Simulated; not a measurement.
We consider CsCl-type FeAl, described by PBEsol (PAW). Slab and bulk are both run without spin polarization, so the result is for the non-magnetic state; iron moments, which semilocal functionals tend to give in this compound, could change it.

A relaxed, unreconstructed slab of the (110) face has 12 atoms, two equal faces of 11.422 Å² each and an energy of -29840.6328 eV. A bulk cell of 4 atoms with the same orientation and in-plane k mesh has -9948.1371 eV. Energies are extrapolated to zero smearing.

Numerical settings: plane-wave cutoff 500 eV, 20×14×1 k mesh (along the axes of the cell as run), Fermi–Dirac smearing 0.1 eV, scalar-relativistic PAW data made under PBE.

Worked out: γ = (E_slab − N E_bulk per atom)/2A = [-29840.6328 − 12 × (-9948.1371/4)]/(2 × 11.422) = 0.1654 eV/Å². With 16.022 J/m² per eV/Å² this is 2.65 J/m², or 1.89 eV per surface cell and face.

The program is an electronic-structure code.
